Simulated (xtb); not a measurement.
xtb 6.7.1, GFN2-xTB: W(S)2(F)(NMe2) (C[N](C)[W]([F])(=[S])=[S]), 13 atoms. The geometry is a generated start, not checked to be a minimum at this level.

```json
{
  "method": "GFN2-xTB",
  "--acc": "1 (default)",
  "--etemp (K)": "300 (default)",
  "detailed input (--input)": "none: ANC optimiser, Lindh (1995) Hessian, microcycle=20, maxdispl=1.0, hlow=0.01 (default)",
  "basis_functions": "52",
  "valence_electrons": "44"
}
```

```xyz
13

W     -0.7617    -0.4648     1.5451
S     -0.8046     1.3471     2.7533
S      0.5913    -1.8462     2.5455
F     -2.4955    -1.2005     1.3731
N     -0.0140    -0.0205    -0.1693
C     -0.2124     1.2779    -0.8094
C      0.9362    -0.8285    -0.9298
H      0.7435     1.8143    -0.8930
H     -0.6228     1.1497    -1.8184
H     -0.9107     1.8830    -0.2166
H      0.5449    -1.0432    -1.9319
H      1.8888    -0.2927    -1.0407
H      1.1169    -1.7757    -0.4077
```

Charge 0 and multiplicity 1 are set for this test and not shown to be the ground state.

The structure is relaxed from this start with --opt LEVEL for the levels crude, sloppy, loose, lax, normal, tight, vtight, extreme, once each. Up to the end of the extreme run atoms move by at most 0.073 Å along an axis.

Choose the cheapest level whose final energy lies within 1 meV of that of extreme.

tight: 9 cycles against 12, ending 0.0010 meV above.

| level | cycles | energy above the extreme run (meV) | gradient norm (eV/Å) |
|---|---|---|---|
| crude | 1 | 1.7 | 0.051 |
| sloppy | 1 | 1.7 | 0.051 |
| loose | 1 | 1.7 | 0.051 |
| lax | 1 | 1.7 | 0.051 |
| normal | 1 | 1.7 | 0.051 |
| tight | 9 | under 0.01 | 0.0040 |
| vtight | 12 | under 0.01 | 0.0025 |
| extreme | 12 | — | 0.0025 |
